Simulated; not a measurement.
Take Li in the bcc (W type) structure (space group Im-3m, No. 229; relaxed with 0.1 eV smearing) as the base.

```
Li
1.0
   -1.71759     1.71759     1.71759
    1.71759    -1.71759     1.71759
    1.71759     1.71759    -1.71759
Li
1
Direct
  0.00000   0.00000   0.00000
```

Cartesian axes are those of the cell as printed.

The values are results of PBE, PAW, 420 eV (scalar-relativistic without spin-orbit coupling), not measurements.

Strains are applied to the cell and any free atomic positions relax.

One change was made to it. Results:

```csv
quantity,base,after
energy relative to the base (free energy F),0 meV/atom,+0.4 meV/atom
shortest interatomic distance,2.975 Å,2.952 Å
```

### Question
Which of these changes matches the shifts?
A) tensor shear ε_xy = +1.71 %
B) tensor shear ε_xy = +0.57 %
C) tensor shear ε_xy = +0.29 %
D) tensor shear ε_xy = +2.00 %
E) tensor shear ε_xy = +1.14 %

### Answer
E, tensor shear ε_xy = +1.14 %. For comparison, the shortest interatomic distance in the other runs: tensor shear ε_xy = +2.00 % gives 2.935 Å; tensor shear ε_xy = +0.57 % gives 2.964 Å; tensor shear ε_xy = +0.29 % gives 2.969 Å; tensor shear ε_xy = +1.71 % gives 2.941 Å.

No phonon test of stability was made.
